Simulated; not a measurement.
# A constructed model of the (0001) surface of wurtzite GaN, Ga-terminated, 2x2 Si adatom at H3 (bottom of the slab: 3 H on 4 bottom sites)

All values below come from r2SCAN, at the PBE geometry and the start's symmetry (plane waves to 500 eV, PAW).

Set-up: 44 atoms, 13.8 Å thick at the start with caps and adatoms (thin: gaps and levels are the slab's own); mesh 4x4x1; 0.025 eV smearing; dipole correction on; single point; on the structure that PBE left under its start's symmetry; spin-polarised, ending with about 1.0 μB a cell; orders that need a larger cell were not tried, no spin-orbit, no U. The program's check for a lower electronic state was not made. In PBE it is, or lies within 0.01 eV a 1x1 cell of, the lowest of the 2 structures of its composition computed so far; subsurface sites and larger cells were not tried.

```yaml
gap_of_the_slab_on_its_k_mesh: 0.77 eV
highest_filled_level_below_the_top_vacuum_level: 5.47 eV
magnetic_moment_of_the_cell: 1.00 μB
cost: very roughly 10 core-minutes
```
